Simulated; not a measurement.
Base system: BaTe in the rock salt structure (space group Fm-3m, No. 225; a = 7.064 Å). Axes: x, y, z lie along the cube axes.

Calculations: PBE/PAW, no SOC.

Base values:

```
Property           Result
---------------  --------
Volume per atom  44.07 Å³
```

Modification: tensile biaxial strain of 0.42 % in the plane normal to [111], as in epitaxy on a mismatched substrate; the out-of-plane cell vector and the atoms relax.

Problem. How does this affect the energy relative to the base?

Solution. The energy hardly moves.

Problem. How does this affect the volume per atom?

Solution. The volume per atom grows by 0.19 Å³ (44.07 Å³ → 44.26 Å³).

No phonon test of stability was made.
